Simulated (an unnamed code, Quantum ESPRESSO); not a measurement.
An unnamed-code input for a relaxation of cell and atoms of Nb₂AsC (P6_3/mmc, 8 atoms in the cell) (DFT, LDA (PW92), plane waves, PAW files made with PBE):

Unnamed-code input:
```yaml
# Nb2AsC
crystal:
  lattice:
    - [3.32534600, 0.00000000, 0.00000000]
    - [-1.66267300, 2.87983400, 0.00000000]
    - [0.00000000, 0.00000000, 11.81860600]
  atoms:
    - { symbol: Nb, position: [0.33333300, 0.66666700, 0.40533000] }
    - { symbol: Nb, position: [0.66666700, 0.33333300, 0.59467000] }
    - { symbol: Nb, position: [0.66666700, 0.33333300, 0.90533000] }
    - { symbol: Nb, position: [0.33333300, 0.66666700, 0.09467000] }
    - { symbol: As, position: [0.66666700, 0.33333300, 0.25000000] }
    - { symbol: As, position: [0.33333300, 0.66666700, 0.75000000] }
    - { symbol: C, position: [0.00000000, 0.00000000, 0.50000000] }
    - { symbol: C, position: [0.00000000, 0.00000000, 0.00000000] }
kpoints:
  mp_grid: { grid: [8, 8, 2] }
hamiltonian:
  xc: lda
  pseudopotentials: { paw: { folder: ./paw }, kind: paw }
scf:
  occupations: { method: fermi_dirac, width: 0.1 }
relax:
  cell: {}
output:
  forces: true
  eigenvalues: true
  stress: true
```

Give the Quantum ESPRESSO input for the same structure, mesh, smearing and functional.

One input that does it (others would too):

```fortran
&CONTROL
   calculation = 'vc-relax',
   prefix = 'scf',
   outdir = './out',
   pseudo_dir = './',
/
&SYSTEM
   ibrav = 4,
   celldm(1) = 6.2839930870,
   celldm(3) = 3.554098199281,
   nat = 8,
   ntyp = 3,
   ecutwfc = 40,
   ecutrho = 320,
   occupations = 'smearing',
   smearing = 'fermi-dirac',
   degauss = 0.0073499,
/
&ELECTRONS
   conv_thr = 1.0d-10,
   mixing_beta = 0.4,
/
&IONS
/
&CELL
/
ATOMIC_SPECIES
Nb    92.9064  nb_lda_v1.uspp.F.UPF
As    74.9216  as_lda_v1.uspp.F.UPF
C     12.0110  c_lda_v1.2.uspp.F.UPF
ATOMIC_POSITIONS {crystal}
Nb    0.3333333333    0.6666666667    0.4053300000
Nb    0.6666666667    0.3333333333    0.5946700000
Nb    0.6666666667    0.3333333333    0.9053300000
Nb    0.3333333333    0.6666666667    0.0946700000
As    0.6666666667    0.3333333333    0.2500000000
As    0.3333333333    0.6666666667    0.7500000000
C     0.0000000000    0.0000000000    0.5000000000
C     0.0000000000    0.0000000000    0.0000000000
K_POINTS {automatic}
8 8 2  0 0 0
```

Basis settings and potentials, where a program has them, do not carry over. This input uses DFT, LDA (PZ), plane waves, GBRV 1.5 ultrasoft (LDA) pseudopotentials. LDA parametrisations can differ slightly between programs.

The starting cell comes from a database of computed structures (which also holds hypothetical and non-ambient phases and stackings), without a prior relaxation at this level. Its lattice was rescaled by a random factor within 2.5 % of one.
